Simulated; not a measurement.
Cubic perovskite TlMnCl₃, treated with r²SCAN+rVV10 (plane waves, PAW).

Numerical settings: plane-wave cutoff 560 eV, 8×8×8 k mesh, Fermi–Dirac smearing 0.01 eV, spin-polarised start, scalar-relativistic PAW data made under PBE.

Computed at the level's own relaxed cell.

Problem. Give the computed band gap, smallest direct gap on the k points sampled, equilibrium lattice constant a, equilibrium volume per atom and Γ–Γ gap.

Solution. 
band gap: 2.09 eV
smallest direct gap on the k points sampled: 2.83 eV
equilibrium lattice constant a: 4.985 Å
equilibrium volume per atom: 24.78 Å³/atom
Γ–Γ gap: 4.78 eV

Note: the magnetic order is ferromagnetic (one Mn per cell, 5 μB), which was assumed, not searched for or taken from measurement; the relaxation could not lower the start's symmetry, so the cell can be a saddle point above a distorted one.

Spin–orbit coupling is not included; with these elements it can move the gap by several tenths of an eV or more.

The computed numbers hold no vibrational or temperature effects.

Cost on a shared machine: around 9 core-minutes (rough).

The program is an electronic-structure code.
